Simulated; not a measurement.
Sn: element substitutions

Consider Sn (space group I4_1/amd, No. 141; a = 5.888 Å, c = 3.185 Å).

Each row replaces one element on all its sites; cell and atoms are relaxed.

Method: r2SCAN, no SOC, earlier PAW set.

For the base:

The shortest interatomic distance comes out as 3.050 Å.

Question: The aim is a shortest interatomic distance between 2.179 Å and 2.364 Å. Which of these changes reaches it?
A. Sn → Cd
B. Sn → Ni
C. Sn → C

Answer: B, Sn → Ni. It gives 2.279 Å; Sn → C gives 1.542 Å; Sn → Cd gives 2.881 Å. Changes not listed may reach it too

Other magnetic orders, which the real material may have, were not ruled out. No phonon test of stability was made. As relaxed here, Cd and Ni are hypothetical phases, not in the database extracts checked. C (to Fd-3m) changed shape or symmetry markedly on relaxing and may have left the parent's structure type.
